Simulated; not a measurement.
**BaSi2 (model structure, started from the CrSi2 type, P6₂22, No. 180, 9 atoms in the cell): properties by level of theory**

```json
[
 {"level (code)": "PBE", "lattice parameter a (Å)": "6.523", "lattice parameter c (Å)": "7.212", "formation enthalpy (eV/atom)": "0.048"},
 {"level (code)": "PBEsol", "lattice parameter a (Å)": "6.403", "lattice parameter c (Å)": "7.102", "formation enthalpy (eV/atom)": "0.009"},
 {"level (code)": "PBE-D3(BJ)", "lattice parameter a (Å)": "6.402", "lattice parameter c (Å)": "7.127", "formation enthalpy (eV/atom)": "0.037"}
]
```

The program's density-functional and Hartree–Fock values are scalar-relativistic unless marked +SOC, with PAW data made under PBE.

The computed numbers hold no vibrational or temperature effects.

A model structure was made by putting elements into a prototype or built by hand; it is no filed structure, need not be a known phase, and can be a saddle point held by its symmetry.

The program is a first-principles code.
